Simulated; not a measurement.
Step 1 of the relaxation of N interstitial in Mo2N (I4_1/amd), charge 0: positions (Å) and forces (eV/Å). Calculation: PBE, PAW (plane waves to 420 eV). 4×4×5 shifted k-points, no spin polarisation. The relaxation began from host sites. No random moves were made, so the site's symmetry is held. Other starts of this defect can end lower.

```
49
Lattice="8.5078 0.0000 0.0000 0.0000 8.5078 0.0000 0.0000 0.0000 8.0264" Properties=species:S:1:pos:R:3:forces:R:3 pbc="T T T"
Mo     0.0000     0.0000     1.9194    0.0000    0.0000   -0.0576
Mo     0.0000     0.0000     6.1070    0.0000    0.0000    0.0869
Mo     0.0000     2.1270     0.0872    0.0000   -0.4875   -0.0145
Mo     0.0000     2.1270     3.9260    0.0000   -0.0677    0.0201
Mo     2.1270     0.0000     4.1004    0.1824    0.0000   -0.0189
Mo     2.1270     0.0000     7.9392   -1.8767    0.0000   -0.1270
Mo     2.1270     2.1270     2.0938   -0.1583    0.1358    0.1348
Mo     2.1270     2.1270     5.9326   -0.1358    0.1583   -0.1348
N      0.0000     0.0000     4.0132    0.0000    0.0000    0.0830
N      0.0000     2.1270     6.0198    0.0000   -0.0300   -0.0126
N      2.1270     0.0000     2.0066   -0.0947    0.0000    0.2079
N      2.1270     2.1270     0.0000   -0.1761    0.1761    0.0000
Mo     0.0000     4.2539     1.9194    0.0000    0.0000   -0.0021
Mo     0.0000     4.2539     6.1070    0.0000    0.0000    0.0021
Mo     0.0000     6.3809     0.0872    0.0000    0.4875   -0.0145
Mo     0.0000     6.3809     3.9260    0.0000    0.0677    0.0201
Mo     2.1270     4.2539     4.1004    0.0677    0.0000   -0.0201
Mo     2.1270     4.2539     7.9392    0.4875    0.0000    0.0145
Mo     2.1270     6.3809     2.0938   -0.1583   -0.1358    0.1348
Mo     2.1270     6.3809     5.9326   -0.1358   -0.1583   -0.1348
N      0.0000     4.2539     4.0132    0.0000    0.0000    0.0000
N      0.0000     6.3809     6.0198    0.0000    0.0300   -0.0126
N      2.1270     4.2539     2.0066    0.0300    0.0000    0.0126
N      2.1270     6.3809     0.0000   -0.1761   -0.1761    0.0000
Mo     4.2539     0.0000     1.9194    0.0000    0.0000    3.2527
Mo     4.2539     0.0000     6.1070    0.0000    0.0000   -3.2527
Mo     4.2539     2.1270     0.0872    0.0000    1.8767    0.1270
Mo     4.2539     2.1270     3.9260    0.0000   -0.1824    0.0189
Mo     6.3809     0.0000     4.1004   -0.1824    0.0000   -0.0189
Mo     6.3809     0.0000     7.9392    1.8767    0.0000   -0.1270
Mo     6.3809     2.1270     2.0938    0.1583    0.1358    0.1348
Mo     6.3809     2.1270     5.9326    0.1358    0.1583   -0.1348
N      4.2539     0.0000     4.0132    0.0000    0.0000    0.0000
N      4.2539     2.1270     6.0198    0.0000    0.0947   -0.2079
N      6.3809     0.0000     2.0066    0.0947    0.0000    0.2079
N      6.3809     2.1270     0.0000    0.1761    0.1761    0.0000
Mo     4.2539     4.2539     1.9194    0.0000    0.0000   -0.0869
Mo     4.2539     4.2539     6.1070    0.0000    0.0000    0.0576
Mo     4.2539     6.3809     0.0872    0.0000   -1.8767    0.1270
Mo     4.2539     6.3809     3.9260    0.0000    0.1824    0.0189
Mo     6.3809     4.2539     4.1004   -0.0677    0.0000   -0.0201
Mo     6.3809     4.2539     7.9392   -0.4875    0.0000    0.0145
Mo     6.3809     6.3809     2.0938    0.1583   -0.1358    0.1348
Mo     6.3809     6.3809     5.9326    0.1358   -0.1583   -0.1348
N      4.2539     4.2539     4.0132    0.0000    0.0000   -0.0830
N      4.2539     6.3809     6.0198    0.0000   -0.0947   -0.2079
N      6.3809     4.2539     2.0066   -0.0300    0.0000    0.0126
N      6.3809     6.3809     0.0000    0.1761   -0.1761    0.0000
N      4.2539     0.0000     0.0000    0.0000    0.0000    0.0000
```

The cell's energy here lies 1.18 eV above the relaxed end, reached after 9 steps.
